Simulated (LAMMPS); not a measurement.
One set-up with several potentials: 320 Al atoms arriving one at a time, 3 ps apart with 0.2 eV each, on 1025 to 1075 Å² (depending on the potential) of the (001) face of Al (fcc) held at 190 K.

Models:
- EAM-type AlCu.adp: classical MD, pair style adp, file AlCu.adp (LAMMPS); Apostol and Mishin, Phys Rev B 83, 054116 (2011)
- EAM-type AlCu.eam.alloy: classical MD, pair style eam/alloy, file AlCu.eam.alloy (LAMMPS); Cai and Ye, Phys Rev B, 54, 8398-8410 (1996)
- EAM-type AlFe_mm.eam.fs: classical MD, pair style eam/fs, file AlFe_mm.eam.fs (LAMMPS); Mendelev, Srolovitz, Ackland and Han, J Mater Res 20, 208-218 (2005)
- EAM-type Al_jnp.eam: classical MD, pair style eam, file Al_jnp.eam (LAMMPS); Jacobsen, Norskov and Puska, Phys Rev B, 35, 7423 (1987)
- EAM-type Al_mm.eam.fs: classical MD, pair style eam/fs, file Al_mm.eam.fs (LAMMPS)
- EAM-type Al_zhou.eam.alloy: classical MD, pair style eam/alloy, file Al_zhou.eam.alloy (LAMMPS); Zhou et al, Acta Mater, 49, 4005 (2001)
- EAM-type NiAlH_jea.eam.alloy: classical MD, pair style eam/alloy, file NiAlH_jea.eam.alloy (LAMMPS); Moody and Baskes, Modell Sim Mater Sci Eng, 3, 289-307 (1995)
- MEAM library.meam-Al: classical MD, pair style meam, file library.meam (library.meam-Al) (LAMMPS); Baskes, Phys Rev B, 46, 2727-2742 (1992)

```json
[
 {"potential": "EAM-type AlCu.adp", "height": "5.9 Å", "film": "crystalline", "roughness": "1.4 Å", "mean coordination inside the film": "11.8"},
 {"potential": "EAM-type AlCu.eam.alloy", "height": "5.5 Å", "film": "crystalline", "roughness": "0.75 Å", "mean coordination inside the film": "11.8"},
 {"potential": "EAM-type AlFe_mm.eam.fs", "height": "5.9 Å", "film": "crystalline", "roughness": "1.6 Å", "mean coordination inside the film": "11.3"},
 {"potential": "EAM-type Al_jnp.eam", "height": "5.7 Å", "film": "crystalline", "roughness": "1.4 Å", "mean coordination inside the film": "11.8"},
 {"potential": "EAM-type Al_mm.eam.fs", "height": "5.4 Å", "film": "crystalline", "roughness": "1.1 Å", "mean coordination inside the film": "11.8"},
 {"potential": "EAM-type Al_zhou.eam.alloy", "height": "5.3 Å", "film": "crystalline", "roughness": "0.82 Å", "mean coordination inside the film": "12.0"},
 {"potential": "EAM-type NiAlH_jea.eam.alloy", "height": "5.1 Å", "film": "mostly crystalline (share 0.83)", "roughness": "0.17 Å", "mean coordination inside the film": "11.2"},
 {"potential": "MEAM library.meam-Al", "height": "5.7 Å", "film": "disordered", "roughness": "1.4 Å", "mean coordination inside the film": "9.74"}
]
```

With MEAM library.meam-Al, a share of 0.897 of the arriving atoms stuck; with every other potential, all of them did.

Caution: growth rates of MD are many orders above those of real deposition.

Caution: the potential EAM-type AlFe_mm.eam.fs is made for dilute Fe in Al.

Caution: the potential EAM-type NiAlH_jea.eam.alloy is made for Ni, Ni3Al and hydrogen in them.

Caution: the potential MEAM library.meam-Al is a first-neighbour MEAM set with a 4 Å cutoff, used here without a parameter file and away from the static properties it was fitted to.
